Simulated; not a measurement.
## Pressure series in YOF

Base system: YOF (space group P4/nmm, No. 129; a cell from a computed database, its experimental status unchecked).

```
YOF
1.0
    3.81086     0.00000     0.00000
    0.00000     3.81086     0.00000
    0.00000     0.00000     5.42129
Y O F
2 2 2
Cartesian
  1.90543   0.00000   3.85658
  0.00000   1.90543   1.56471
  0.00000   0.00000   2.71065
  1.90543   1.90543   2.71065
  1.90543   1.90543   0.00000
  0.00000   0.00000   0.00000
```

Cell and atoms are relaxed at each pressure.

All numbers come from PBEsol, PAW, 420 eV (no SOC).

```csv
P (GPa),V (Å³/atom)
-2.00,13.325
-1.00,13.221
0.29,13.095
0.70,13.055
1.50,12.980
3.00,12.846
5.00,12.678
7.50,12.484
10.00,12.304
```

Problem. Fit a third-order Birch–Murnaghan equation of state.

Solution. Least squares on P(V) = (3B₀/2)[(V₀/V)^(7/3) − (V₀/V)^(5/3)]·[1 + (3/4)(B₀′ − 4)((V₀/V)^(2/3) − 1)] gives V₀ = 13.12 Å³/atom, B₀ = 134 GPa and B₀′ = 4.5.

Load acts through the strain it causes; cell and atoms are relaxed under it. No phonon test of stability was made. Competing high-pressure phases were not computed.
